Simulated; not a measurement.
Results of LDA (PAW) for SnSe (Cmcm, No. 63, 4 atoms in the cell; start mp-2168; a measured phase of this formula has another space group).

Run with plane-wave cutoff 520 eV, 8×8×8 k mesh, Fermi–Dirac smearing 0.01 eV, scalar-relativistic PAW data made under PBE.

Cell (relaxed at this level):

```
SnSe
1.0
    2.08862    -5.70315     0.00000
    2.08862     5.70315     0.00000
    0.00000     0.00000     4.16069
Sn Se
2 2
Direct
  0.12197   0.87803   0.25000
  0.87803   0.12197   0.75000
  0.35892   0.64108   0.25000
  0.64108   0.35892   0.75000
```

Question: Predict the band gap, Γ–Γ gap and bulk modulus.

Answer: 
- band gap = 0.11 eV (on the SCF k mesh)
- Γ–Γ gap = 4.05 eV
- bulk modulus = 45.8 GPa

Note: the relaxation could not lower the start's symmetry, so the cell can be a saddle point above a distorted one; the bulk modulus is −V dP/dV from two relaxed cells at ±2 % in volume.

Spin–orbit coupling is not included.

Computed values are for the static lattice.

A start named mp-… is a Materials Project structure, which need not be a measured phase.

The program is a first-principles code.
